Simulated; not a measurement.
The reference is PbTe in the rock salt structure (space group Fm-3m, No. 225; a = 6.442 Å).

Modification: every Te is replaced by S, then cell and atoms are relaxed.

Levels (PAW): PBEsol (420 eV, no SOC); r2SCAN (500 eV, no SOC); HSE06 (420 eV, no spin-orbit coupling).

One geometry, relaxed with PBEsol, under each level:

```tsv
level	band gap	lowest conduction level above the VBM at special points	electron mass	hole mass	pressure
PBEsol	0.19 eV	L 0.19 eV; W 2.08 eV; U 3.23 eV; K 3.23 eV	0.071 mₑ along k, 0.15 mₑ across (at L)	0.076 mₑ along k, 0.11 mₑ across (at L)	0.0 kbar
r2SCAN	0.55 eV	L 0.55 eV; W 2.42 eV; U 3.58 eV; K 3.58 eV	0.15 mₑ along k, 0.17 mₑ across (at L)	0.18 mₑ along k, 0.11 mₑ across (at L)	22.7 kbar
HSE06	[?]	[?]	–	–	–
```

Q: Give the withheld HSE06 results.

A: 
- HSE06, band gap: 0.72 eV
- HSE06, lowest conduction level above the VBM at special points: L 0.72 eV; W 2.70 eV; U 3.90 eV; Γ 6.05 eV

Single points use the geometry relaxed with PBEsol. Their cutoffs differ, which shifts pressures a little. HSE06 gaps are upper bounds (no full band path). Spin-orbit coupling, missing from the scalar runs, can matter with Pb. Masses are band curvatures over ±0.01 Å⁻¹ around the edge. Along k means along the line from Γ to the band edge. Stability against distortions was not tested. PbS is a narrow-gap semiconductor, so the choice of functional can change its gap by as much as the gap itself.
